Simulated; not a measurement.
## Si vacancy + Si vacancy + Ti interstitial (silicon host)

Calculation: PBE, PAW (plane waves to 420 eV). Cell: 64 sites, 2×2×2; final energies on a 2×2×2 shifted mesh. Sites at the start: the Si site; Si 2.37 Å away; midway between the emptied sites. Energies of charged states are corrected for periodic images (point charge plus alignment at distant sites). Dielectric constants: PBE linear response of the host. Host gap at this level: 0.61 eV. Finite-size and sampling errors can reach tenths of an eV here. PBE underestimates the host's gap, which shifts levels and can delocalise carriers. Spin–orbit coupling is left out, and no Hubbard U is applied to the open shells. Each state is the lowest found from its start.

Formation energies E_f are given with the Fermi level at the valence-band maximum. Chemical conditions: impurity bounded by its compound with the host (Δμ(Si) = 0.00 eV, Δμ(Ti) = -1.70 eV, bounded by TiSi2 (Cmcm); only phases computed here count, gases as isolated molecules at 0 K). Reference phases: Si: silicon, Ti: hcp Ti.

```
charge         moment (μB)  point group  largest move off a lattice site (Å)  image correction with alignment (eV)  E_f, impurity bounded by its compound with the host (eV)  above the lowest spin state (eV)
------  ------------------  -----------  -----------------------------------  ------------------------------------  --------------------------------------------------------  --------------------------------
+1†               quenched            –                                 0.22                                 -0.04                                                         –                              0.00
+1†               quenched            –                                 0.22                                 -0.04                                                         –                              0.00
0†              fractional            –                                 0.23                                  0.00                                                      5.07                              0.00
0†      not spin-polarised            –                                 0.23                                  0.00                                                      5.07                              0.00
−1†               quenched            –                                 0.30                                  0.23                                                         –                              0.00
−1†               quenched            –                                 0.30                                  0.23                                                         –                              0.00
−2      not spin-polarised      near C2                                 0.37                                  0.66                                                      5.35                              0.00
−2                     0.0      near C2                                 0.37                                  0.66                                                      5.35                              0.00
```

† Not settled in this cell, so no level is given: charge +1: a level filled in part, level within 0.1 eV of a band edge or past it; charge 0: fractional moment, a level filled in part, level within 0.1 eV of a band edge or past it; charge −1: a level filled in part, carriers not clearly localised.

Point groups are those of the whole cell at tolerances of 0.03 and 0.1 Å ("near" where only the looser one holds); none is given for unsettled states.

Starting moments that weren't kept: charge +1 began with 1 μB and ended with 0.0; charge +1 began with 3 μB and ended with 0.0; charge 0 began with 4 μB and ended with 0.4; charge −1 began with 5 μB and ended with 0.0; charge −1 began with 1 μB and ended with 0.0; charge −2 began with 4 μB and ended with 0.0.

Flagged in the runs: a doubtful potential alignment, a strain field that reaches the edge of the cell.

All states together cost very roughly 4 core-hours.
